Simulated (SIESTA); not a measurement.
# A short convergence ladder for AlSb (R3m, 2 atoms in the cell)

```yaml
crystal:
  lattice:
    - [0.00000, 3.06079, 3.06079]
    - [3.06079, 0.00000, 3.06079]
    - [3.06079, 3.06079, 0.00000]
  atoms:
    - { symbol: Al, position: [0.00472, 0.00472, 0.00472] }
    - { symbol: Sb, position: [0.25000, 0.25000, 0.25000] }
```

Base method: GGA PBE, numerical atomic orbitals DZP, PseudoDojo PBE standard norm-conserving potentials (rewritten from UPF to PSML) in SIESTA.

Base settings: XC.functional = GGA; XC.authors = PBE; potentials = PseudoDojo PBE standard; PAO.BasisSize = DZP; PAO.EnergyShift = 0.01 Ry; MeshCutoff = 300 Ry; kgrid.MonkhorstPack = 7 7 7; OccupationFunction = FD; ElectronicTemperature = 116.05 K; MaxSCFIterations = 150.

**The width of Fermi-Dirac smearing**

The mesh stays at the base's, so the ladder's end is converged at best in this setting alone.

Only quantities that move along the ladder and can be compared are tabulated.

```csv
ElectronicTemperature,free energy less the last step's (meV/atom),pressure (GPa),largest difference of a force vector from the last step's (eV/Å),gap on the mesh (eV)
11604.5 K,-457.38,5.83,0.101,1.233
5802.26 K,-46.33,3.18,0.039,1.168
2320.9 K,-0.80,2.82,0.004,1.148
1160.45 K,-0.01,2.82,0.000,1.147
232.09 K,0.00,2.82,0.000,1.147
```

Widest ElectronicTemperature that holds the pressure within 0.1 GPa of the last step, with all finer ones: 2320.9 K; the step before is off by 0.36 GPa.

Widest ElectronicTemperature that holds the forces within 0.01 eV/Å of the last step, with all finer ones: 2320.9 K; the step before is off by 0.039 eV/Å.

Widest ElectronicTemperature that holds the free energy within 2 meV/atom of the last step, with all finer ones: 2320.9 K; the step before is off by 46 meV/atom.

On the base run: the starting cell has typed, rounded lattice constants, without a prior relaxation at this level. Its lattice was rescaled by up to half a per cent. One atom was moved a little off its site on purpose. Spin-orbit coupling is off. Values carry the incompleteness of an atom-centred basis.
